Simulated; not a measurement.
Start from ZnS in the zinc blende structure (space group F-43m, No. 216; a = 5.443 Å). Axes: x, y, z lie along the cube axes.

All numbers come from PBE (plane waves to 420 eV, PAW, no spin-orbit coupling).

Base values:

The valley order is Γ 2.02 eV; L along ⟨111⟩ 3.26 eV; X along ⟨100⟩ 3.45 eV. The shortest interatomic distance is 4.454 bohr.

Perturbation: biaxial strain −0.50 %, plane normal [001], relaxed out of plane (Cartesian); in-plane vectors clamped, the third vector and the atoms free.

Task: What does the calculation give for the valley order and shortest interatomic distance after the change?

Result: The valley order (the lowest conduction-band minima on the path, energy above the VBM, named in the base's zone) becomes Γ 2.02 eV; L along [111] 3.26 eV; X along [010] 3.41 eV; X along [001] 3.47 eV (base: Γ 2.02 eV; L along ⟨111⟩ 3.26 eV; X along ⟨100⟩ 3.45 eV); the shortest interatomic distance decreases by 0.006 bohr (4.454 bohr → 4.448 bohr).

The levels and masses belong to the bands next to the band gap. No phonon test of stability was made.

The program is a first-principles code.
